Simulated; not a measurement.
The starting structures come from a database of crystals and need not be the phases stable at ambient conditions.

Given:

```xyz
10
Lattice="5.3790 0.0000 0.0000 2.6895 5.0115 0.0000 2.6895 1.4434 4.4291" Properties=species:S:1:pos:R:3 pbc="T T T"
Zn     5.3790     5.0560     1.6187
Zn     5.3790     1.3989     2.8105
Sn     2.6895     2.9734     0.6642
Sn     8.0685     3.4815     3.7649
O      6.2238     3.8028     0.2214
O      4.5343     2.6521     4.2077
O      6.4434     4.8274     3.3655
O      4.3146     1.6275     1.0637
O      3.4699     4.3740     1.9743
O      7.2882     2.0809     2.4548
```

Space group of this cell: R-3. The cell is taken as given; by PBEsol its mean pressure is -6.9 GPa.

Calculation: PBEsol (plane waves, PAW).

The current runs along the normal of the first two printed vectors; no spin-orbit coupling. Scaled by the factor s: both lengths across the current (ions clamped). The meshes follow the cell: 8×6×8 and 8×6 across at s = 0.98, 8×8×8 and 6×6 across at s = 1.00, 8×6×8 and 6×6 across at s = 1.02.

| s | mean pressure (GPa) | slowest mid-gap decay constant κ (1/Å) |
|---|---|---|
| 0.98 | -0.3 | ? |
| 1.00 | -6.9 | 0.138 |
| 1.02 | -12.2 | 0.115 |

Task: Take the slope of the slowest mid-gap decay constant κ against ln s from the two given rows, extrapolate to s = 0.98, and say what the run there gives.

Result: Slope = (0.115 − 0.138) / ln 1.02 = -1.16 1/Å. The line gives 0.138 + (-1.16) × ln 0.98 = 0.161 1/Å. The run gives 0.161 1/Å, as the line does.
